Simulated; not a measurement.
Band offset of CaSe/NaBr (001) on CaSe by the potential line-up, from a (001) superlattice of 6 layers of CaSe and 6 of NaBr (both in the rock salt type), in-plane lattice that of CaSe; the cell holds Ca6Se6Na6Br6. Offsets are the edge of NaBr less that of CaSe.

These are PBE (plane waves to 420 eV, PAW) values and carry that method's errors. Spin–orbit coupling is left out; PBE gaps are too small against experiment. Its k-point mesh 6×6×1, Fermi–Dirac width 0.01 eV.

| quantity (eV) | CaSe | NaBr |
|---|---|---|
| valence edge over the bulk's mean potential (PBE) | 2.120 | -0.092 |
| conduction edge over the same (PBE) | 4.202 | 4.017 |

In the superlattice the mean electrostatic potential energy in NaBr lies +0.321 eV against that in CaSe (PBE).

**Question.** Work out the offsets and the type of alignment.

**Answer.** Valence: -0.092 − (2.120) + (+0.321) = -1.891 eV. Conduction: 4.017 − (4.202) + (+0.321) = +0.136 eV. The junction is type I (straddling).
